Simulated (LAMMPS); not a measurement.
Symmetric tilt boundaries about [001] in HgS (zinc blende) at 0 K, each the lowest of many starting structures.

Computed with classical force field (static), pair style sw, file CdTeZnSeHgS0.sw; code LAMMPS.

```tsv
rotation (°)	energy	Σ	excess volume	plane
22.6	0.530 J/m²	13	0.23 Å	(510)
28.1	0.533 J/m²	17	0.25 Å	(410)
36.9	0.514 J/m²	5	0.34 Å	(310)
53.1	0.469 J/m²	5	0.46 Å	(210)
61.9	0.605 J/m²	17	0.39 Å	(530)
67.4	0.602 J/m²	13	0.65 Å	(320)
73.7	0.607 J/m²	25	0.37 Å	(430)
77.3	0.595 J/m²	41	0.39 Å	(540)
```

Caution: in zinc blende a boundary also has a polarity, which the axes of the two grains fix. The cells for (210) and (320) hold slightly more S than Hg, and that for (430) more Hg than S. Energies of such cells depend on the reference energy taken for the surplus element, so they don't rank strictly against those of the other boundaries.
